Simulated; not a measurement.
Defect migration in cubic BaSnO3: interstitial Li, charge state +1. Calculation: PBE, PAW (plane waves to 420 eV).

Settings: 60 host sites, the relaxed PBE lattice, one k-point at (0.250, 0.250, 0.250), smearing 0.05 eV, spin-restricted, no image-charge correction. No zero-point or tunnelling terms. Spin-orbit coupling is left out. PBE gaps are too small, and in this host the defect's levels may merge with the bands. The host phase is not the lowest at 0 K, so the defect can set off distortions of the whole cell. The charge state is imposed; whether it is stable for some Fermi level was not computed. Sites that were not tried may lie lower. The start lies 0.14 eV above the lowest site run (PBE).

Barriers: single points on a 2×2×2 k-point mesh shifted by half a step at the bands' geometries.

Relaxed starting cell (atoms counted from 1):

```
CELL_PARAMETERS angstrom
      8.35194     0.00000     0.00000
      0.00000     8.35194     0.00000
      0.00000     0.00000    12.52792
ATOMIC_POSITIONS crystal
  Ba 0.99973 0.96176 0.99999
  Ba 0.00028 0.00004 0.33369
  Ba 0.00027 0.00004 0.66580
  Ba 0.00068 0.53831 0.99960
  Ba 0.00031 0.49997 0.33369
  Ba 0.00035 0.49999 0.66561
  Ba 0.50024 0.99851 0.99965
  Ba 0.50025 0.00083 0.33477
  Ba 0.50024 0.00063 0.66462
  Ba 0.50019 0.50124 0.99977
  Ba 0.50033 0.49919 0.33483
  Ba 0.50026 0.49909 0.66464
  Sn 0.25083 0.24984 0.16648
  Sn 0.24975 0.24994 0.49971
  Sn 0.25095 0.24978 0.83293
  Sn 0.25355 0.74996 0.16930
  Sn 0.25016 0.74986 0.49971
  Sn 0.25350 0.74996 0.83016
  Sn 0.74959 0.24999 0.16648
  Sn 0.75076 0.24985 0.49970
  Sn 0.74962 0.24995 0.83292
  Sn 0.74694 0.74982 0.16928
  Sn 0.75038 0.75001 0.49971
  Sn 0.74703 0.74980 0.83013
  O  0.24987 0.99902 0.16656
  O  0.24999 0.00038 0.49966
  O  0.25339 0.99912 0.83288
  O  0.25005 0.50076 0.16541
  O  0.25140 0.49937 0.49981
  O  0.24720 0.50064 0.83396
  O  0.75078 0.99907 0.16558
  O  0.75050 0.00047 0.49965
  O  0.74762 0.99900 0.83384
  O  0.75022 0.50072 0.16654
  O  0.74924 0.49938 0.49973
  O  0.75344 0.50074 0.83296
  O  0.00020 0.24977 0.15628
  O  0.00026 0.25063 0.49987
  O  0.00028 0.24636 0.84302
  O  0.00019 0.74967 0.16556
  O  0.00025 0.74917 0.49942
  O  0.00035 0.75212 0.83417
  O  0.50017 0.24946 0.15969
  O  0.50024 0.24931 0.49957
  O  0.50034 0.25267 0.84001
  O  0.50024 0.75009 0.16592
  O  0.50028 0.75043 0.49999
  O  0.50025 0.74665 0.83317
  O  0.23235 0.24880 0.99969
  O  0.24880 0.25025 0.33207
  O  0.24930 0.25011 0.66733
  O  0.24952 0.75082 0.99971
  O  0.25033 0.74924 0.33384
  O  0.24938 0.74954 0.66562
  O  0.76822 0.25124 0.99974
  O  0.75165 0.24954 0.33206
  O  0.75112 0.24956 0.66735
  O  0.75097 0.74932 0.99971
  O  0.75010 0.75022 0.33384
  O  0.75100 0.75039 0.66559
  Li 0.00035 0.24991 0.99961
```
Cell charge +1.

End state 1 differs by these moves (Å; atoms that move under 0.08 Å are left out):

| atom | element | Δx | Δy | Δz |
|---|---|---|---|---|
| 1 | Ba | -0.01 | 0.32 | 0.00 |
| 4 | Ba | -0.32 | -0.32 | 0.00 |
| 10 | Ba | 0.32 | -0.01 | 0.00 |
| 25 | O | -0.02 | 0.01 | -0.09 |
| 27 | O | -0.02 | 0.01 | 0.09 |
| 28 | O | 0.03 | -0.01 | -0.11 |
| 30 | O | 0.03 | 0.00 | 0.11 |
| 37 | O | 0.00 | 0.03 | 0.11 |
| 39 | O | -0.01 | 0.03 | -0.11 |
| 43 | O | 0.01 | -0.02 | 0.09 |
| 45 | O | 0.01 | -0.02 | -0.09 |
| 49 | O | 0.16 | 0.16 | 0.00 |
| 52 | O | 0.00 | -0.16 | 0.00 |
| 55 | O | -0.16 | 0.00 | 0.00 |
| 61 | Li | 2.09 | 2.09 | 0.00 |

Question: What forward and backward barriers to end state 1 does PBE, PAW give?

Answer: forward 0.95 eV, backward 0.95 eV; at the saddle point atom 61 has neighbours O at 1.69 Å. The saddle point's order was not checked, and it lies on a symmetry element of the cell, where a band can be held.
